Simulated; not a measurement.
A 192-atom cell of N vacancy + 1 H in wurtzite AlN, charge +1, off equilibrium (a step of a relaxation). Method: PBE, PAW (plane waves to 420 eV). Γ-point k-points, spin-polarised from a moment of 1 μB. The relaxation began from the geometry relaxed at the charge before, with small random moves. Other starts of this defect can end lower.

```
192
Lattice="12.521 0.000 0.000 0.000 10.844 0.000 0.000 0.000 15.054" Properties=species:S:1:pos:R:3 pbc="T T T"
Al     0.032     1.798     5.027
Al    -0.001     3.783     2.602
Al     1.710     0.813     2.531
Al     1.586     4.527     5.032
N      0.030     3.611     4.396
N      1.561     0.891     4.387
N      1.590     4.516     1.871
Al    -0.003     1.812    10.063
Al     0.001     3.615     7.549
Al     1.568     0.904     7.540
Al     1.584     4.530    10.019
N     -0.003     1.809     6.942
N      0.003     3.615     9.472
N      1.565     0.909     9.469
N      1.563     4.516     6.930
Al    -0.030     1.794    14.447
Al    -0.002     3.693    12.474
Al     1.639     0.864    12.475
Al     1.582     4.549    14.998
N      0.004     1.812    12.065
N     -0.020     3.628    14.449
N      1.597     0.908    14.393
N      1.577     4.531    11.931
Al     0.003     7.228     5.018
Al     0.023     9.021     2.537
Al     1.570     6.347     2.496
Al     1.565     9.922     5.034
N      0.006     7.231     1.901
N      0.004     9.043     4.416
N      1.562     6.321     4.413
N      1.541     9.958     1.926
Al    -0.004     7.231    10.023
Al    -0.001     9.039     7.520
Al     1.568     6.333     7.525
Al     1.566     9.925    10.019
N      0.004     7.236     6.921
N     -0.004     9.033     9.434
N      1.563     6.335     9.427
N      1.560     9.951     6.933
Al    -0.002     7.234    15.035
Al    -0.002     9.025    12.527
Al     1.576     6.345    12.527
Al     1.574     9.919    14.993
N     -0.003     7.228    11.946
N     -0.002     9.042    14.451
N      1.568     6.333    14.449
N      1.571     9.921    11.927
Al     3.145     1.818     5.037
Al     3.152     3.655     2.528
Al     4.712     0.908     2.497
Al     4.699     4.530     5.013
N      3.121     1.805     1.927
N      3.129     3.621     4.419
N      4.686     0.915     4.407
N      4.692     4.525     1.897
Al     3.142     1.814    10.015
Al     3.140     3.623     7.519
Al     4.697     0.900     7.520
Al     4.704     4.529    10.018
N      3.121     1.805     6.936
N      3.136     3.616     9.429
N      4.703     0.903     9.430
N      4.693     4.520     6.924
Al     3.133     1.840    15.053
Al     3.146     3.627    12.527
Al     4.707     0.906    12.524
Al     4.696     4.525    15.032
N      3.155     1.819    11.930
N      3.129     3.620    14.440
N      4.698     0.913    14.447
N      4.700     4.519    11.941
Al     3.131     7.229     5.005
Al     3.142     9.028     2.499
Al     4.706     6.331     2.495
Al     4.693     9.945     5.008
N      3.126     7.224     1.898
N      3.126     9.048     4.406
N      4.698     6.329     4.403
N      4.693     9.946     1.905
Al     3.136     7.235    10.026
Al     3.140     9.037     7.513
Al     4.695     6.327     7.511
Al     4.701     9.945    10.018
N      3.125     7.233     6.914
N      3.133     9.043     9.431
N      4.702     6.332     9.428
N      4.692     9.946     6.916
Al     3.139     7.227    15.036
Al     3.145     9.026    12.533
Al     4.697     6.327    12.530
Al     4.703     9.942    15.039
N      3.135     7.229    11.934
N      3.125     9.042    14.450
N      4.694     6.325    14.449
N      4.692     9.944    11.943
Al     6.263     1.820     5.008
Al     6.265     3.623     2.499
Al     7.808     0.909     2.499
Al     7.819     4.532     5.008
N      6.265     1.815     1.894
N      6.256     3.619     4.409
N      7.834     0.916     4.407
N      7.829     4.518     1.895
Al     6.262     1.814    10.016
Al     6.265     3.616     7.513
Al     7.822     0.898     7.521
Al     7.821     4.520    10.021
N      6.259     1.806     6.914
N      6.263     3.618     9.423
N      7.821     0.910     9.428
N      7.829     4.516     6.918
Al     6.262     1.810    15.031
Al     6.258     3.624    12.530
Al     7.814     0.905    12.534
Al     7.820     4.529    15.033
N      6.260     1.818    11.936
N      6.261     3.617    14.441
N      7.828     0.913    14.452
N      7.819     4.519    11.937
Al     6.259     7.235     5.001
Al     6.263     9.041     2.498
Al     7.825     6.326     2.493
Al     7.819     9.940     5.007
N      6.263     7.238     1.896
N      6.258     9.041     4.409
N      7.832     6.332     4.409
N      7.825     9.946     1.901
Al     6.260     7.239    10.020
Al     6.263     9.040     7.519
Al     7.825     6.333     7.519
Al     7.823     9.939    10.018
N      6.258     7.232     6.912
N      6.263     9.038     9.424
N      7.827     6.332     9.423
N      7.822     9.940     6.918
Al     6.259     7.237    15.038
Al     6.265     9.034    12.528
Al     7.816     6.327    12.525
Al     7.825     9.946    15.032
N      6.261     7.229    11.939
N      6.259     9.037    14.446
N      7.824     6.324    14.444
N      7.829     9.949    11.942
Al     9.379     1.817     5.036
Al     9.358     3.624     2.538
Al    10.794     0.793     2.550
Al    10.938     4.529     5.035
N      9.398     1.795     1.921
N      9.390     3.614     4.418
N     10.954     0.924     4.448
N     10.958     4.522     1.861
Al     9.378     1.818    10.012
Al     9.387     3.616     7.526
Al    10.958     0.902     7.545
Al    10.941     4.531    10.011
N      9.401     1.811     6.932
N      9.390     3.616     9.434
N     10.960     0.913     9.473
N     10.958     4.520     6.931
Al     9.369     1.839    15.053
Al     9.380     3.623    12.530
Al    10.889     0.871    12.472
Al    10.935     4.535    14.992
N      9.376     1.820    11.931
N      9.388     3.616    14.447
N     10.906     0.869    14.429
N     10.942     4.530    11.929
Al     9.392     7.228     5.010
Al     9.377     9.027     2.494
Al    10.950     6.349     2.502
Al    10.957     9.923     5.037
N      9.392     7.231     1.892
N      9.393     9.042     4.405
N     10.955     6.321     4.404
N     10.987     9.952     1.864
Al     9.390     7.232    10.019
Al     9.383     9.041     7.522
Al    10.959     6.331     7.518
Al    10.957     9.925    10.017
N      9.388     7.234     6.918
N      9.387     9.038     9.434
N     10.955     6.336     9.426
N     10.961     9.950     6.938
Al     9.387     7.234    15.029
Al     9.377     9.028    12.524
Al    10.947     6.337    12.525
Al    10.949     9.931    15.061
N      9.383     7.228    11.942
N      9.397     9.041    14.450
N     10.960     6.326    14.446
N     10.951     9.927    11.932
H     -0.035     1.817     2.089
```

### Question
Which atoms (counted from 1) feel the largest forces, and how much energy is released by the end of this relaxation?

### Answer

| atom | Fx | Fy | Fz | size (eV/Å) |
|---|---|---|---|---|
| Al2 | -0.10 | -0.02 | -1.54 | 1.54 |
| N31 | 0.47 | -0.89 | -0.87 | 1.33 |
| N5 | -0.34 | 0.09 | 1.27 | 1.31 |
| Al146 | 0.71 | 0.68 | 0.72 | 1.22 |
| N175 | -0.24 | -0.53 | 0.93 | 1.10 |
| Al43 | -0.38 | 0.60 | 0.72 | 1.01 |
Relaxation lowers the energy by 1.27 eV.
